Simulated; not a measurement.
L1₂ (Cu3Au-type) Pd₃Fe, treated with B3LYP (VWN-RPA form) (PAW).

Total energies, extrapolated to zero smearing (they compare only within this program, potentials and cutoff):

Magnetic elements are taken in their magnetic phases.

| system | energy (eV/atom) |
|---|---|
| L1₂ (Cu3Au-type) Pd₃Fe, relaxed | -6360.6488 |
| bcc Fe | -4485.9440 |
| fcc Pd | -6985.1448 |

Question: Work out the formation enthalpy per atom.

Answer: ΔH_f ≈ ΔE = -6360.6488 − [1 × (-4485.9440) + 3 × (-6985.1448)]/4 = -0.304 eV/atom (0 K, no vibrations). The reference value is -0.166 ± 0.03 eV/atom (measured, 298 K, copied from a table, unchecked, no zero-point or thermal correction; as tabulated in Wang et al. (2021), doi:10.1038/s41598-021-94550-5), a difference of -0.138 eV/atom.

The PAW data were made under PBE.

The crystal was run with parallel moments.
